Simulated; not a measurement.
**CaMoO4 (I4₁/a, No. 88): properties by level of theory**

```json
[
 {"level (code)": "PBEsol", "lattice constant a (Å)": "5.205", "c axis length (Å)": "11.308", "formation enthalpy (eV/atom)": "(withheld)"},
 {"level (code)": "r²SCAN", "lattice constant a (Å)": "(withheld)", "c axis length (Å)": "(withheld)", "formation enthalpy (eV/atom)": "(withheld)"},
 {"level (code)": "r²SCAN-D4", "lattice constant a (Å)": "(withheld)", "c axis length (Å)": "(withheld)", "formation enthalpy (eV/atom)": "(withheld)"}
]
```

At r²SCAN-D4, an interatomic distance in the relaxed structure lies near a switch of the dispersion term, which can move the cell.

**Question.** Complete the blanks.

**Answer.** 
- PBEsol, formation enthalpy (eV/atom): -2.591
- r²SCAN, lattice constant a (Å): 5.226
- r²SCAN, c axis length (Å): 11.380
- r²SCAN, formation enthalpy (eV/atom): -2.755
- r²SCAN-D4, lattice constant a (Å): 5.209
- r²SCAN-D4, c axis length (Å): 11.332
- r²SCAN-D4, formation enthalpy (eV/atom): -2.788

The program's density-functional and Hartree–Fock values are scalar-relativistic unless marked +SOC, with PAW data made under PBE.

Static lattice: no zero-point or thermal effects.
